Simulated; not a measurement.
# A computed series for NaF: response to strain

Take NaF in the rock salt structure (space group Fm-3m, No. 225; a = 4.701 Å) as the base. Axes: x, y, z lie along the cube axes.

Strains are applied to the cell and any free atomic positions relax; under biaxial strain the out-of-plane vector relaxes too.

Level of theory: PBE (PAW; 420 eV plane waves; no spin-orbit coupling).

Candidates:
(a) biaxial strain +2.50 %, plane normal [111], relaxed out of plane
(b) biaxial strain +1.25 %, plane normal [111], relaxed out of plane
(c) biaxial strain +2.08 %, plane normal [111], relaxed out of plane
(d) biaxial strain −2.08 %, plane normal [111], relaxed out of plane

Problem. Order them by out-of-plane strain, lowest first.

Solution. (a) biaxial strain +2.50 %, plane normal [111], relaxed out of plane (-1.68 %), (c) biaxial strain +2.08 %, plane normal [111], relaxed out of plane (-1.39 %), (b) biaxial strain +1.25 %, plane normal [111], relaxed out of plane (-0.83 %), (d) biaxial strain −2.08 %, plane normal [111], relaxed out of plane (+1.38 %)

No phonon test of stability was made.
